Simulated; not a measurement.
**bcc Nb (1 1 0) on silicon (1 1 1) (film strained to the substrate, started from cuts of the bulks and a machine-learned relaxation; slabs Si50 and Nb32, which can lie off the formulas)**

A periodic stack without vacuum, bcc Nb (1 1 0) on silicon (1 1 1) (film strained to the substrate, started from cuts of the bulks and a machine-learned relaxation; slabs Si50 and Nb32, which can lie off the formulas): substrate slab Si50, film Nb32, surface cells [[-2, 3], [-1, -1]] and [[2, 3], [-4, -2]], film strained by +1.2 and +3.3 %, outermost planes Si/Si and Nb/Nb as cut, which need not be the usual terminations and can put a slab off its formula.

The start was prepared with a machine-learned potential, and the result is one local minimum, with the in-plane cell held and forces under 0.04 eV/Å; the film can end far from its bulk form.

Computed with PBE (plane waves to 420 eV, PAW). Scalar-relativistic, without spin–orbit coupling; the runs are not spin-polarised; PBE gaps are too small against experiment. Its k-point mesh 3×4×1, Fermi–Dirac width 0.05 eV.

interface area: 64.8 Å²
period: 25.34 Å
heights between the nearest atoms of the two slabs at the two interfaces: 1.74 and 1.74 Å
Nb–Si contacts across the interfaces within 1.22 times the sum of covalent radii: 36, mean 2.73 Å

```yaml
crystal:
  lattice:
    - [10.23343, 0.00001, 0.00947]
    - [-2.19287, 6.33027, -0.01904]
    - [0.20625, -0.59423, 25.34455]
  atoms:
    - { symbol: Si, position: [0.59446, 0.62315, 0.03144] }
    - { symbol: Si, position: [0.81950, 0.99780, 0.03247] }
    - { symbol: Si, position: [0.17849, 0.40923, 0.03627] }
    - { symbol: Si, position: [0.36607, 0.77161, 0.03239] }
    - { symbol: Si, position: [0.00923, 0.82508, 0.03622] }
    - { symbol: Si, position: [0.59359, 0.53872, 0.12176] }
    - { symbol: Si, position: [0.79855, 0.11782, 0.12097] }
    - { symbol: Si, position: [0.19458, 0.34064, 0.12573] }
    - { symbol: Si, position: [0.38845, 0.91300, 0.12085] }
    - { symbol: Si, position: [0.99262, 0.73973, 0.12568] }
    - { symbol: Si, position: [0.59354, 0.19443, 0.14546] }
    - { symbol: Si, position: [0.79142, 0.79727, 0.15883] }
    - { symbol: Si, position: [0.19564, 0.00460, 0.15347] }
    - { symbol: Si, position: [0.39576, 0.59971, 0.15876] }
    - { symbol: Si, position: [0.99153, 0.40248, 0.15345] }
    - { symbol: Si, position: [0.59350, 0.20686, 0.24197] }
    - { symbol: Si, position: [0.79147, 0.80641, 0.25123] }
    - { symbol: Si, position: [0.19611, 0.01489, 0.24702] }
    - { symbol: Si, position: [0.39566, 0.60869, 0.25117] }
    - { symbol: Si, position: [0.99110, 0.41241, 0.24700] }
    - { symbol: Si, position: [0.59360, 0.88626, 0.28022] }
    - { symbol: Si, position: [0.78959, 0.47174, 0.27905] }
    - { symbol: Si, position: [0.19410, 0.68286, 0.27756] }
    - { symbol: Si, position: [0.39748, 0.27570, 0.27902] }
    - { symbol: Si, position: [0.99311, 0.08241, 0.27760] }
    - { symbol: Si, position: [0.59361, 0.89520, 0.37425] }
    - { symbol: Si, position: [0.79106, 0.48183, 0.37281] }
    - { symbol: Si, position: [0.19543, 0.69402, 0.37064] }
    - { symbol: Si, position: [0.39598, 0.28438, 0.37277] }
    - { symbol: Si, position: [0.99170, 0.09219, 0.37067] }
    - { symbol: Si, position: [0.59351, 0.56148, 0.40252] }
    - { symbol: Si, position: [0.79443, 0.15714, 0.40811] }
    - { symbol: Si, position: [0.19417, 0.36103, 0.39872] }
    - { symbol: Si, position: [0.39275, 0.95623, 0.40806] }
    - { symbol: Si, position: [0.99292, 0.76032, 0.39870] }
    - { symbol: Si, position: [0.59352, 0.56613, 0.49549] }
    - { symbol: Si, position: [0.79641, 0.16504, 0.50380] }
    - { symbol: Si, position: [0.19388, 0.36962, 0.49080] }
    - { symbol: Si, position: [0.39080, 0.96207, 0.50376] }
    - { symbol: Si, position: [0.99322, 0.76912, 0.49077] }
    - { symbol: Si, position: [0.59356, 0.24251, 0.52998] }
    - { symbol: Si, position: [0.79734, 0.82147, 0.52968] }
    - { symbol: Si, position: [0.18631, 0.04355, 0.52474] }
    - { symbol: Si, position: [0.38975, 0.61762, 0.52977] }
    - { symbol: Si, position: [0.00092, 0.45095, 0.52494] }
    - { symbol: Si, position: [0.59404, 0.33624, 0.62032] }
    - { symbol: Si, position: [0.81998, 0.71026, 0.61742] }
    - { symbol: Si, position: [0.16653, 0.11958, 0.61464] }
    - { symbol: Si, position: [0.36592, 0.48350, 0.61754] }
    - { symbol: Si, position: [0.02196, 0.55021, 0.61471] }
    - { symbol: Nb, position: [0.35568, 0.21780, 0.69158] }
    - { symbol: Nb, position: [0.08459, 0.85090, 0.68900] }
    - { symbol: Nb, position: [0.59354, 0.08662, 0.69472] }
    - { symbol: Nb, position: [0.33656, 0.73674, 0.69243] }
    - { symbol: Nb, position: [0.84980, 0.99329, 0.69239] }
    - { symbol: Nb, position: [0.10193, 0.35889, 0.68887] }
    - { symbol: Nb, position: [0.59363, 0.62409, 0.69019] }
    - { symbol: Nb, position: [0.83144, 0.45529, 0.69151] }
    - { symbol: Nb, position: [0.09462, 0.10530, 0.78027] }
    - { symbol: Nb, position: [0.84382, 0.73206, 0.78039] }
    - { symbol: Nb, position: [0.34205, 0.97707, 0.78152] }
    - { symbol: Nb, position: [0.09223, 0.60395, 0.78027] }
    - { symbol: Nb, position: [0.59331, 0.85244, 0.78171] }
    - { symbol: Nb, position: [0.84471, 0.22864, 0.78155] }
    - { symbol: Nb, position: [0.34310, 0.48162, 0.78042] }
    - { symbol: Nb, position: [0.59328, 0.35865, 0.78038] }
    - { symbol: Nb, position: [0.84419, 0.98832, 0.86978] }
    - { symbol: Nb, position: [0.59329, 0.61353, 0.86963] }
    - { symbol: Nb, position: [0.09249, 0.86103, 0.87057] }
    - { symbol: Nb, position: [0.84526, 0.48730, 0.86869] }
    - { symbol: Nb, position: [0.34279, 0.73736, 0.86970] }
    - { symbol: Nb, position: [0.59342, 0.11309, 0.86862] }
    - { symbol: Nb, position: [0.09390, 0.36169, 0.87059] }
    - { symbol: Nb, position: [0.34154, 0.23523, 0.86869] }
    - { symbol: Nb, position: [0.59326, 0.89316, 0.96014] }
    - { symbol: Nb, position: [0.35894, 0.48971, 0.95831] }
    - { symbol: Nb, position: [0.82809, 0.72388, 0.95839] }
    - { symbol: Nb, position: [0.59359, 0.35746, 0.95634] }
    - { symbol: Nb, position: [0.10181, 0.62977, 0.96262] }
    - { symbol: Nb, position: [0.33647, 0.00786, 0.95731] }
    - { symbol: Nb, position: [0.84974, 0.26354, 0.95730] }
    - { symbol: Nb, position: [0.08476, 0.12169, 0.96259] }
```
